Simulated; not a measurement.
The starting structures come from a database of crystals and need not be the phases stable at ambient conditions.

 Where the default PAW files enter, the runs use the earlier of the program's two default sets.

# Evanescent states of ScF3 (R32, not sure to be the ambient phase, 4 atoms a cell, 16.5 Å³ an atom) along the normal of (100)

Calculation: r2SCAN (plane waves, PAW).

The gap is the functional's own, uncorrected, and κ follows it; spin-orbit coupling is left out. Mid-gap values are interpolated between the computed energies.

Energies count from the valence-band top; κ is the least over a 6×6 mesh across the current.

| E (eV) | κ (1/Å) | where |
|---|---|---|
| 0.15 | 0.317 | off Γ |
| 0.47 | 0.399 | Γ |
| 0.78 | 0.437 | Γ |
| 1.08 | 0.467 | Γ |
| 1.40 | 0.490 | Γ |
| 1.71 | 0.509 | Γ |
| 2.02 | 0.524 | Γ |
| 2.33 | 0.535 | Γ |
| 2.63 | 0.544 | Γ |
| 2.94 | 0.550 | Γ |
| 3.25 | 0.554 | Γ |
| 3.56 | 0.556 | Γ |
| 3.88 | 0.555 | Γ |
| 4.18 | 0.553 | Γ |
| 4.50 | 0.548 | Γ |
| 4.80 | 0.540 | Γ |
| 5.12 | 0.530 | Γ |
| 5.42 | 0.517 | Γ |
| 5.74 | 0.499 | Γ |
| 6.04 | 0.470 | Γ |
| 6.36 | 0.413 | Γ |
| 6.67 | 0.304 | Γ |

Problem. How thick must the barrier be to attenuate the transmission by 10^8 when the electrodes' Fermi level lies at 5.12 eV, and what attenuation does that film give at 6.04 eV?

Solution. d = 8 ln 10 / (2 × 0.530) = 17.4 Å. At 6.04 eV it gives 8 × 0.470/0.530 = 7.1 decades.
